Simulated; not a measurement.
Defect migration in Al2ZnTe4 (I-4): interstitial H, charge state +1. Method: PBE, PAW (plane waves to 420 eV).

Cell of 56 host sites held at the relaxed PBE lattice; the Γ point alone; Fermi-Dirac width 0.01 eV, spin-restricted; finite-size errors left in. Static, classical nuclei. Spin-orbit coupling is left out. The charge state is imposed; whether it is stable for some Fermi level was not computed. Sites that were not tried may lie lower.

Barriers: single points on a 2×2×2 k-point mesh shifted by half a step at the bands' geometries (they differ from the bands' own by up to 0.05 eV, and are uncertain by about as much).

Relaxed starting cell (atoms counted from 1):

```xyz
57
Lattice="12.1738 0.0000 0.0000 0.0000 12.1738 0.0000 0.0000 0.0000 11.9769" Properties=species:S:1:pos:R:3 pbc="T T T"
Al     3.1416    -0.0224     3.1363
Al     3.0602     6.1181     3.0211
Al     9.1113     0.0092     3.0288
Al     9.1161     6.0713     3.0217
Al     3.1619     3.1764    -0.0134
Al     3.0067     9.1317     0.0344
Al     9.0877     3.0792     0.0406
Al     9.0851     9.0709     0.0217
Zn    -0.5215    -0.3746    -0.4049
Zn    -0.0187     6.0961     0.0426
Zn     6.0963     0.0058     0.0201
Zn     6.0829     6.1287    -0.0049
Te     4.6999     1.6039     4.4643
Te     4.6590     7.6724     4.4392
Te    10.7424     1.5599     4.4247
Te    10.7225     7.6484     4.4114
Te     4.6712     4.5377     1.6308
Te     4.5949    10.5832     1.5893
Te    10.6931     4.4736     1.6101
Te    10.6614    10.5128     1.6206
Te     1.4764     4.4836     4.3797
Te     1.4472    10.6158     4.4375
Te     7.5263     4.5095     4.4478
Te     7.5127    10.6014     4.4221
Te     1.5941     1.6214     1.5907
Te     1.4565     7.6989     1.6231
Te     7.5529     1.6040     1.6090
Te     7.5341     7.6772     1.6235
Al     0.0439     3.0623     8.9730
Al    -0.0355     9.0494     8.9313
Al     6.0964     3.0516     8.9910
Al     6.0832     9.1365     8.9992
Al    -0.0029     0.0011     6.0214
Al    -0.0015     6.0549     5.9525
Al     6.1071    -0.0038     6.0338
Al     6.0880     6.0897     6.0182
Zn     3.0585     3.0567     6.0324
Zn     3.0530     9.1272     6.0212
Zn     9.1357     3.0344     6.0140
Zn     9.1091     9.1128     5.9974
Te     1.6000     4.6438    10.4281
Te     1.5443    10.6635    10.3557
Te     7.6795     4.6354    10.4080
Te     7.6908    10.6868    10.4319
Te     1.5889     1.4283     7.5950
Te     1.5733     7.4778     7.5450
Te     7.6694     1.4336     7.6053
Te     7.6529     7.5259     7.6002
Te     4.4880     1.4954    10.4264
Te     4.4541     7.5935    10.4118
Te    10.4661     1.5660    10.3134
Te    10.5502     7.5267    10.4122
Te     4.5162     4.6610     7.6062
Te     4.5154    10.7440     7.6019
Te    10.6278     4.6452     7.5708
Te    10.5973    10.7118     7.5765
H      1.6353     0.4266     0.3861
```
Cell charge +1.

End state 1 differs by these moves (Å; atoms that move under 0.08 Å are left out):

| atom | element | Δx | Δy | Δz |
|---|---|---|---|---|
| 1 | Al | -0.08 | -0.02 | -0.09 |
| 3 | Al | -0.06 | 0.03 | 0.06 |
| 5 | Al | -0.08 | -0.09 | 0.02 |
| 6 | Al | 0.17 | -0.12 | 0.02 |
| 8 | Al | 0.05 | 0.10 | -0.01 |
| 9 | Zn | 0.15 | 0.90 | 0.85 |
| 12 | Zn | 0.05 | -0.04 | 0.05 |
| 13 | Te | -0.05 | -0.06 | -0.01 |
| 20 | Te | 0.00 | 0.12 | 0.04 |
| 25 | Te | -0.03 | 0.09 | 0.12 |
| 42 | Te | 0.08 | -0.08 | 0.07 |
| 50 | Te | 0.08 | -0.09 | -0.02 |
| 51 | Te | 0.05 | -0.05 | 0.09 |
| 57 | H | -1.21 | -2.06 | -0.73 |

Question: Predict the forward and backward barriers to end state 1 from PBE, PAW.

Answer: forward 0.44 eV, backward 0.44 eV; at the saddle point atom 57 has neighbours Te at 1.97, Te at 2.17; Zn at 1.97 Å. The saddle point's order was not checked.

End state 2 differs by these moves (Å; atoms that move under 0.08 Å are left out):

| atom | element | Δx | Δy | Δz |
|---|---|---|---|---|
| 1 | Al | -0.07 | 0.02 | -0.11 |
| 3 | Al | -0.07 | 0.02 | 0.11 |
| 5 | Al | -0.06 | -0.07 | 0.04 |
| 6 | Al | 0.09 | -0.03 | 0.01 |
| 7 | Al | 0.09 | -0.03 | -0.01 |
| 8 | Al | -0.06 | -0.07 | -0.04 |
| 9 | Zn | 1.05 | 0.75 | 0.00 |
| 20 | Te | -0.07 | 0.05 | -0.03 |
| 25 | Te | -0.07 | 0.05 | 0.03 |
| 42 | Te | 0.17 | -0.05 | -0.04 |
| 51 | Te | 0.17 | -0.05 | 0.04 |
| 57 | H | -3.26 | -0.85 | 0.00 |

Question: What is the computed forward and backward barriers to end state 2 (PBE, PAW)?

Answer: forward 0.69 eV, backward 0.69 eV; at the saddle point atom 57 has neighbours 2 Te at 2.10; Zn at 1.80 Å. The saddle point's order was not checked, and it lies on a symmetry element of the cell, where a band can be held.
